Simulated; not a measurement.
Start of a relaxation of a one-dimensional MgSe body, 2 atoms a period:

```yaml
crystal:
  lattice:
    - [11.00000, 0.00000, 0.00000]
    - [0.00000, 11.00000, 0.00000]
    - [0.00000, 0.00000, 4.86000]
  atoms:
    - { symbol: Mg, position: [0.50000, 0.50000, 0.00000] }
    - { symbol: Se, position: [0.50000, 0.50000, 0.50000] }
```

Method: PBE (plane waves to 420 eV, PAW). Mesh 1×1×62. No spin polarisation. Isolated but for its images some 11 Å away. A hypothetical model. Values not marked SOC lack spin–orbit coupling. Fermi–Dirac width 0.02 eV. The period is free, but symmetry keeps the chain straight with equal bonds, so bending into a zigzag isn't tested.

Q: What does it relax into, and how much energy is released?

A: The free energy falls by 0.073 eV a period.

```yaml
crystal:
  lattice:
    - [11.00000, 0.00000, 0.00000]
    - [0.00000, 11.00000, 0.00000]
    - [0.00000, 0.00000, 4.68318]
  atoms:
    - { symbol: Mg, position: [0.50000, 0.50000, 0.00000] }
    - { symbol: Se, position: [0.50000, 0.50000, 0.50000] }
```
